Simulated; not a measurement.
## A computed series for Cs2AgBiBr6: response to strain

Start from Cs$_{2}$AgBiBr$_{6}$ (space group Fm-3m, No. 225; a = 10.996 Å).

Strains are applied to the cell and any free atomic positions relax.

Computed with LDA (PAW, no spin-orbit coupling).

Notes on the quantities. energy relative to the base: free energy F.

```tsv
isotropic strain (%)	energy relative to the base (meV/atom)
0	0.0
0.75	?
1.5	6.6
2.25	14.3
3	24.5
```

### Question
Fit ΔE = Aε² + Bε³ (ε in %) to the rows shown and predict the withheld row.

### Answer
Least squares on the printed values gives A = 3.14 and B = -0.14 meV/atom (largest residual 0.0 meV/atom); this predicts 1.7 meV/atom, and the run gives 1.7 meV/atom, in agreement.

Whether these cells are dynamically stable was not tested.
